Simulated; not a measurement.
Start from Mo3Si in the A15 (Cr3Si type) structure (space group Pm-3n, No. 223; a = 4.906 Å). Axes: x, y, z lie along the cube axes.

All numbers come from PBE, no spin-orbit coupling, earlier PAW set.

Strains are applied to the cell and any free atomic positions relax; under biaxial strain the out-of-plane vector relaxes too.

One change was made to it. Results:

The pressure (mean of the normal stresses, compression positive) goes from zero to 0.3 GPa; the energy hardly moves.

Q: Which of these changes matches the shifts?
A) strain tensor (xx, yy, zz, yz, xz, xy) = (+0.23, +0.44, −0.32, −1.25, +0.30, −0.41) %
B) biaxial strain −0.67 %, plane normal [001], relaxed out of plane
C) biaxial strain +0.78 %, plane normal [110], relaxed out of plane
D) uniaxial strain ε_yy = −0.14 %

A: D, uniaxial strain ε_yy = −0.14 %. For comparison, the energy relative to the base in the other runs: biaxial strain +0.78 %, plane normal [110], relaxed out of plane gives +2.5 meV/atom; strain tensor (xx, yy, zz, yz, xz, xy) = (+0.23, +0.44, −0.32, −1.25, +0.30, −0.41) % gives +4.3 meV/atom; biaxial strain −0.67 %, plane normal [001], relaxed out of plane gives +2.2 meV/atom.

Without a gap, meshes like the base's 10×10×10 leave anisotropic stresses uncertain by several tenths of a GPa, and small strain energies with them. Whether these cells are dynamically stable was not tested. All final runs are without spin polarisation.
